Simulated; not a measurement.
**A computed series for ZnSnP2: response to strain**

Base system: ZnSnP2 in the chalcopyrite structure (space group I-42d, No. 122; a = 5.702 Å, c = 11.436 Å). Axes: x, y, z lie along a, b, c of the conventional cell.

Strains are applied to the cell and any free atomic positions relax; under biaxial strain the out-of-plane vector relaxes too.

Calculations: DFT with PBE, PAW potentials and a 420 eV plane-wave cutoff, without spin-orbit coupling.

Notes on the quantities. energy relative to the base: free energy F; pressure: mean of the normal stresses, compression positive.

| case | electron mass | energy relative to the base | pressure |
|---|---|---|---|
| base | 0.061 mₑ along c, 0.058 mₑ across (at Γ) | 0 meV/atom | 0.00 GPa |
| biaxial strain −0.23 %, plane normal [001], relaxed out of plane | 0.063 mₑ out of plane, 0.058 mₑ in plane (at Γ) | +0.1 meV/atom | 0.16 GPa |
| biaxial strain +2.22 %, plane normal [001], relaxed out of plane | – | +7.0 meV/atom | -1.40 GPa |
| biaxial strain +4.28 %, plane normal [001], relaxed out of plane | – | +25 meV/atom | -2.52 GPa |
| isotropic strain −2.83 % | 0.096 mₑ along c, 0.088 mₑ across (at Γ) | +38 meV/atom | [?] |
| uniaxial strain ε_zz = −5.79 % | 0.074 mₑ along z, 0.083 mₑ across (at Γ) | +26 meV/atom | 4.39 GPa |
| tensor shear ε_yz = +1.85 % | 0.057 mₑ along x, 0.056 mₑ along y, 0.059 mₑ along z (at Γ) | [?] | 0.03 GPa |
| tensor shear ε_yz = +2.44 % | 0.057 mₑ along x, 0.055 mₑ along y, 0.058 mₑ along z (at Γ) | +8.8 meV/atom | 0.06 GPa |

Question: Complete the table.

Answer: 
- isotropic strain −2.83 %, pressure: 6.81 GPa
- tensor shear ε_yz = +1.85 %, energy relative to the base: +5.0 meV/atom

The levels and masses belong to the bands next to the band gap. Effective masses come from finite differences of ±0.01 Å⁻¹. Whether these cells are dynamically stable was not tested.
